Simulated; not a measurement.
Start from VPbO3 (space group P4mm, No. 99; a = 3.751 Å, c = 4.732 Å; ferromagnetic).

Computed with PBEsol (PAW; 420 eV plane waves; no SOC).

Before the change:

Band gap: zero
Magnetic state: ferromagnetic
Largest site moment: 0.67 μB
Shortest interatomic distance: 3.137 bohr

Modification: the two V moments start antiparallel in a 10-atom cell (cell doubled with q = (1/2, 1/2, 1/2) in the reciprocal basis of the base), and the cell is relaxed again.

Starting cell:

```yaml
crystal:
  lattice:
    - [-3.75111, -3.75111, 0.00000]
    - [-3.75111, 3.75111, 0.00000]
    - [3.75111, 0.00000, -4.73230]
  atoms:
    - { symbol: V, position: [0.71624, 0.71624, 0.43247] }
    - { symbol: V, position: [0.21624, 0.21624, 0.43247] }
    - { symbol: Pb, position: [0.49630, 0.99630, 0.99260] }
    - { symbol: Pb, position: [0.99630, 0.49630, 0.99260] }
    - { symbol: O, position: [0.89163, 0.89163, 0.78327] }
    - { symbol: O, position: [0.39163, 0.39163, 0.78327] }
    - { symbol: O, position: [0.40502, 0.90502, 0.31004] }
    - { symbol: O, position: [0.90502, 0.40502, 0.31004] }
    - { symbol: O, position: [0.40502, 0.40502, 0.31004] }
    - { symbol: O, position: [0.90502, 0.90502, 0.31004] }
```

The run started spin-polarised.

### Question
Predict the new gap character, band gap, magnetic state, largest site moment and shortest interatomic distance.

### Answer
The gap character (in this cell's own zone, which can be folded) is indirect, P → Γ; the band gap becomes 0.23 eV (base: zero); the magnetic state becomes antiferromagnetic (moments cancel) (base: ferromagnetic); the largest site moment falls by 0.056 μB (0.67 μB → 0.62 μB); the shortest interatomic distance drops by 0.016 bohr (3.137 bohr → 3.121 bohr).

Other magnetic orders, which the real material may have, were not ruled out. With Pb present, leaving out spin-orbit coupling can change the band edges. Stability against distortions was not tested. No Hubbard U is applied, and correlation can decide whether such a compound is a metal. In the antiferromagnetic cell both spin channels have the same gap. The zero or small gap of VPbO3 can change with the level of theory.
